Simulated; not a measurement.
A structure of arsenene on arsenene (facing atoms over hollows or bridges; arsenene a predicted or substrate-bound sheet, here free) off equilibrium:

```yaml
crystal:
  lattice:
    - [3.57185, 0.00000, 0.00000]
    - [-1.78592, 3.09331, 0.00000]
    - [0.00000, 0.00000, 24.35000]
  atoms:
    - { symbol: As, position: [0.33333, 0.66667, 0.36961] }
    - { symbol: As, position: [0.66666, 0.33333, 0.42710] }
    - { symbol: As, position: [0.83333, 0.83333, 0.57290] }
    - { symbol: As, position: [0.16667, 0.50000, 0.63039] }
```

Calculation: PBE+D3(BJ) (plane waves to 420 eV, PAW). Scalar-relativistic, without spin–orbit coupling. Its k-point mesh 9×9×1, Fermi–Dirac width 0.01 eV. A dipole correction is on.

Q: What forces act on the atoms (eV/Å, in the order given)?

A: 
| atom | Fx | Fy | Fz |
|---|---|---|---|
| As1 | 0.002 | -0.008 | 0.064 |
| As2 | 0.002 | -0.011 | 0.008 |
| As3 | -0.002 | 0.011 | -0.008 |
| As4 | -0.002 | 0.008 | -0.064 |
